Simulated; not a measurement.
Start of a relaxation of cubic perovskite SrTiO3, (001) cell, strained to BaTiO3 (untilted and non-polar, as the cell's symmetry holds it, where a distortion can lie lower; held in plane at the lattice of BaTiO3):

```
CELL_PARAMETERS angstrom
      4.01929     0.00000     0.00000
      0.00000     4.01929     0.00000
      0.00000     0.00000     3.85016
ATOMIC_POSITIONS crystal
  Sr 0.00000 0.00000 0.00000
  O  0.50000 0.50000 0.00000
  Ti 0.50000 0.50000 0.50000
  O  0.50000 0.00000 0.50000
  O  0.00000 0.50000 0.50000
```

Computed with PBE (plane waves to 420 eV, PAW). Scalar-relativistic, without spin–orbit coupling; the runs are not spin-polarised. Its k-point mesh 8×8×8, Fermi–Dirac width 0.01 eV.

Held fixed: cell quantities a, b, angles; free forces relaxed under 0.01 eV/Å.

What does it relax into, and how much energy is released?

The energy falls by 0.006 eV, and the end has space group P4/mmm, which the start had and the run cannot lower.

```
CELL_PARAMETERS angstrom
      4.01929     0.00000     0.00000
      0.00000     4.01929     0.00000
      0.00000     0.00000     3.88799
ATOMIC_POSITIONS crystal
  Sr 0.00000 0.00000 0.00000
  O  0.50000 0.50000 0.00000
  Ti 0.50000 0.50000 0.50000
  O  0.50000 0.00000 0.50000
  O  0.00000 0.50000 0.50000
```
